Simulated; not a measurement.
Step by step: formation energy of HC (R-3) from the elements

Consider the formation energy of HC (R-3) from the elements. Reaction: C (graphite) + 1/2 H2 (gas) → HC (R-3). The sign is products less reactants. The value is per atom of the solid.

HC (R-3), is the molecular crystal of cubane, C8H8, with one molecule (16 atoms) in the primitive cell; the starting structure was built by hand. Conventional hexagonal cell, which holds three primitive cells: a = b = 6.235 Å, c = 11.648 Å, α = β = 90.00°, γ = 120.00°.

The program with PAW potentials; structures come from PBE+D3(BJ) relaxations, nuclei static, no net charge. The program runs with its default PAW set. Other levels take these structures. The lattices are those relaxed with PBE+D3(BJ), so at other levels the solids can be strained, which adds to the spread. The r2SCAN energies are given without their D4 dispersion term; LDA was run without a dispersion term.

Total energies of the cells in eV, at zero smearing width. They compare only within one column; the weights balance every element.

```
cell          atoms  weight       r2SCAN          LDA
------------  -----  ------  -----------  -----------
HC (R-3)         16      +1  -2135.73308  -2063.49814
C (graphite)      4      −2  -1006.66207   -971.91362
H2 (gas)          2      −4    -31.88988    -30.95272
```

r2SCAN: (-2135.73308) − 2 × (-1006.66207) − 4 × (-31.88988) = 5.151 eV; dividing by 16 atoms gives 0.32 eV/atom.

LDA: (-2063.49814) − 2 × (-971.91362) − 4 × (-30.95272) = 4.140 eV; dividing by 16 atoms gives 0.26 eV/atom.

What follows from the r2SCAN value: A formula unit of HC has 2 atoms, so it forms with 0.3219 × 2 = 0.644 eV, or 62.1 kJ/mol at 96.485 kJ/mol per eV.
